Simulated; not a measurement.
Band offset of BeTe/MgSe (110) on MgSe by the potential line-up, from a (110) superlattice of 6 layers of BeTe and 14 of MgSe (both in the zinc blende type), in-plane lattice that of MgSe; the cell holds Be6Te6Mg14Se14 (MgSe held in this type, which need not be the stable form). Offsets are the edge of MgSe less that of BeTe.

Values marked by level come from PBE (plane waves to 420 eV, PAW); HSE06 (plane waves to 420 eV, PAW). Geometries and values that name no level are of the first. No spin–orbit coupling; with elements this heavy it can move edges by tenths of an eV. Its k-point mesh 6×4×1, Fermi–Dirac width 0.01 eV. HSE06 ran on meshes of its own (5×4×5); its edges and gaps are taken over the mesh and over extra points off it, mostly where PBE has its edges.

```tsv
quantity (eV)	BeTe	MgSe
valence edge over the bulk's mean potential (HSE06)	0.183	-0.403
conduction edge over the same (HSE06)	2.686	3.103
```

In the superlattice the mean electrostatic potential energy in MgSe lies -1.230 eV against that in BeTe (PBE).

**Question.** Work out the offsets and the type of alignment.

**Answer.** Valence: -0.403 − (0.183) + (-1.230) = -1.816 eV. Conduction: 3.103 − (2.686) + (-1.230) = -0.813 eV. The junction is type II (staggered).
